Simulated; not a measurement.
Data:

```
Mg2Ge
1.0
    0.00000     3.21062     3.23535
    3.21062     0.00000     3.23535
    3.21062     3.21062     0.00000
Ge Mg
1 2
Direct
  0.00000   0.00000   0.00000
  0.25000   0.25000   0.25000
  0.75000   0.75000   0.75000
```

No spin polarisation.

Computed with an electronic-structure code, PBE, PAW, cutoff 420 eV, no spin-orbit coupling. Settings: 9×9×9 k-points, 0.05 eV Fermi–Dirac smearing.

Task: Predict the band gap.

Result: 0.15 eV.

Task: What is the computed electron mass?

Result: 0.55 mₑ along k, 0.19 mₑ across (at X).

Task: What is the computed gap character?

Result: Indirect, Γ → X.

The cells carry an imposed strain or load. Effective masses come from finite differences of ±0.01 Å⁻¹. Along k means along the line from Γ to the band edge. No phonon test of stability was made. The cell was made from Mg2Ge in the anti-fluorite structure (space group Fm-3m, No. 225) by this change: uniaxial strain ε_zz = +0.77 %. A zero or small gap of Mg2Ge can be the functional's error rather than a property of the material.
